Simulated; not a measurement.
Here is the system:

```xyz
2
Lattice="0.0000 2.6941 2.6941 2.6941 0.0000 2.6941 2.6941 2.6941 0.0000" Properties=species:S:1:pos:R:3 pbc="T T T"
Al     0.0000     0.0000     0.0000
P      4.0412     4.0412     4.0412
```

Level of theory: r2SCAN with spin-orbit coupling, rigid bands (plane waves, PAW). Condition of this run: hydrostatic pressure 5 GPa (the target of the relaxation). Cell: cell and atoms relaxed with r2SCAN, then loaded as said.

**Question.** Predict the electron conductivity mass (n e² τ/σ) at 300 K, by direction if it differs.

**Answer.** 0.33 mₑ.

**Question.** What conductivity effective mass do dilute holes have at 300 K?

**Answer.** 0.68 mₑ.

**Question.** And the band gap?

**Answer.** 1.81 eV at this level; semilocal functionals usually fall short of the measured gap.

Rigid bands, one relaxation time for all states, no polarons.
